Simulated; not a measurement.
Take SnS in the GeS type structure (space group Pnma, No. 62; a = 11.1550 Å, b = 3.9998 Å, c = 4.2614 Å) as the base.

One thing is altered: the cell is scaled by 1.0109 in all directions; the atoms relax in the strained cell.

Levels (PAW): PBE-D3(BJ) (420 eV, scalar-relativistic without spin-orbit coupling); r2SCAN (500 eV, spin-orbit coupling left out); HSE06 (420 eV, spin-orbit coupling left out); PBE+SOC (420 eV, noncollinear with spin-orbit coupling).

One geometry, relaxed with PBE-D3(BJ), under each level:

| level | band gap | lowest conduction level above the VBM at special points | electron mass |
|---|---|---|---|
| PBE-D3(BJ) | 0.87 eV | Γ 0.99 eV; Y 1.38 eV; U 1.45 eV; Z 1.50 eV | 0.65 mₑ along a, 0.13 mₑ along b, 0.20 mₑ along c (off the special points) |
| r2SCAN | 1.07 eV | Γ 1.11 eV; Y 1.55 eV; U 1.60 eV; Z 1.66 eV | – |
| HSE06 | 1.24 eV | Γ 1.37 eV; Y 1.77 eV; U 1.85 eV | – |
| PBE+SOC | 0.85 eV | Γ 0.97 eV; Y 1.35 eV; U 1.42 eV; Z 1.45 eV | 0.62 mₑ along a, 0.13 mₑ along b, 0.20 mₑ along c (off the special points) |

Single points use the geometry relaxed with PBE-D3(BJ). The hybrid gap comes from the SCF mesh plus the semilocal run's edge points and a few special points and is an upper bound. The spin-orbit shifts are approximate. Masses are band curvatures over ±0.01 Å⁻¹ around the edge. Stability against distortions was not tested.
